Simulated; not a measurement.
**BaPbO3: response to strain**

Start from BaPbO3 (space group Imma, No. 74; a = 6.022 Å, b = 8.514 Å, c = 6.112 Å). Axes: x, y, z lie along a, b, c of the conventional cell.

Strains are applied to the cell and any free atomic positions relax; under biaxial strain the out-of-plane vector relaxes too.

All numbers come from DFT with PBEsol, PAW potentials and a 420 eV plane-wave cutoff, without spin-orbit coupling.

Notes on the quantities. energy relative to the base: free energy F.

| variant | band gap | smallest direct gap | energy relative to the base |
|---|---|---|---|
| base | 0.27 eV | 0.29 eV | 0 meV/atom |
| biaxial strain +3.23 %, plane normal [001], relaxed out of plane | 0.19 eV | 0.40 eV | +18 meV/atom |
| uniaxial strain ε_xx = +0.61 % | 0.26 eV | 0.30 eV | +0.4 meV/atom |
| uniaxial strain ε_xx = +2.24 % | (withheld) | (withheld) | (withheld) |
| tensor shear ε_yz = +0.81 % | 0.27 eV | 0.29 eV | +0.6 meV/atom |

Problem. Some entries are withheld; estimate them.

Solution. 
- uniaxial strain ε_xx = +2.24 %, band gap: 0.22 eV
- uniaxial strain ε_xx = +2.24 %, smallest direct gap: 0.32 eV
- uniaxial strain ε_xx = +2.24 %, energy relative to the base: +4.5 meV/atom

A biaxial case was relaxed in a doubled cell and then solved in the primitive one. With Pb present, leaving out spin-orbit coupling can change the band edges. Stability against distortions was not tested. The zero or small gap of BaPbO3 can change with the level of theory.
